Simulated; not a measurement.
Base system: BeS in the zinc blende structure (space group F-43m, No. 216; a = 4.876 Å). Axes: x, y, z lie along the cube axes.

One thing is altered: a pure shear with ε_yz = ε_zy = -0.0184; the atoms relax in the strained cell.

Levels (PAW, earlier PAW set): PBE (420 eV, spin-orbit coupling left out); HSE06+SOC (420 eV, spin-orbit coupling included).

The geometry is relaxed with PBE.

| Item | Value |
|---|---|
| PBE lowest conduction level above the VBM at special points | X 2.97 eV; T 3.01 eV; Σ₀ 4.07 eV; Γ 5.24 eV |
| PBE valence-band top at Γ | 0.00, -0.15, -0.26 eV |

Task: What does HSE06+SOC give at this geometry for the lowest conduction level above the VBM at special points and valence-band top at Γ?

Result: The lowest conduction level above the VBM at special points changes from X 2.97 eV; T 3.01 eV; Σ₀ 4.07 eV; Γ 5.24 eV to X 3.90 eV; T 3.94 eV; Σ₀ 5.08 eV; Γ 6.40 eV; the valence-band top at Γ (three highest Kramers pairs, from the VBM) becomes 0.00, -0.16, -0.30 eV (PBE: 0.00, -0.15, -0.26 eV).

Single points use the geometry relaxed with PBE. The hybrid gap comes from the SCF mesh plus the semilocal run's edge points and a few special points and is an upper bound. Differences between runs with and without spin-orbit coupling are approximate. The levels and masses belong to the bands next to the band gap. No phonon test of stability was made. Labels are those of the standard path for the cell's own space group.
